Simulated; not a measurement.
Starting structure for a constructed model of the (0001) surface of hcp Co, ferromagnetic, a pseudomorphic layer of Mo in the host's stacking (bottom of the slab: a bare face, its two planes held).

```yaml
crystal:
  lattice:
    - [2.49292, 0.00000, 0.00000]
    - [-1.24646, 2.15893, 0.00000]
    - [0.00000, 0.00000, 29.00000]
  atoms:
    - { symbol: Co, position: [0.66667, 0.33333, 0.28238] }
    - { symbol: Co, position: [0.33333, 0.66667, 0.35190] }
    - { symbol: Co, position: [0.66667, 0.33333, 0.42143] }
    - { symbol: Co, position: [0.33333, 0.66667, 0.49096] }
    - { symbol: Co, position: [0.66667, 0.33333, 0.56049] }
    - { symbol: Co, position: [0.33333, 0.66667, 0.63002] }
    - { symbol: Mo, position: [0.66667, 0.33333, 0.71762] }
```

All values below come from PBE (plane waves to 420 eV, PAW).

Slab: 7 atoms, 12.6 Å thick at the start with caps and adatoms (thin: gaps and levels are the slab's own); k 17x17x1, smearing 0.1 eV, dipole-corrected; 2 atoms held, the rest relaxed; symmetry of the start imposed; spin-polarised, no spin-orbit, no U. Held atoms (counted from 1): 1, 2.

Question: Which atoms move most when this structure relaxes, how far, and what energy is gained?

Answer: the energy falls by 0.15 eV. In PBE it is, or lies within 0.01 eV a 1x1 cell of, the lowest of the 2 structures of its composition computed so far; subsurface sites and larger cells were not tried. Moves over a fifth of the largest (Å, atoms counted from 1):

| atom | Δx | Δy | Δz |
|---|---|---|---|
| Mo7 | 0.00 | 0.00 | -0.30 |

Path of the relaxation:

```json
[
 {"step": "1", "E − E_final (eV)": "0.149", "largest force component (eV/Å)": "0.859"},
 {"step": "2", "E − E_final (eV)": "0.009", "largest force component (eV/Å)": "0.194"},
 {"step": "3", "E − E_final (eV)": "0.001", "largest force component (eV/Å)": "0.042"},
 {"step": "4", "E − E_final (eV)": "0.000", "largest force component (eV/Å)": "0.010"}
]
```
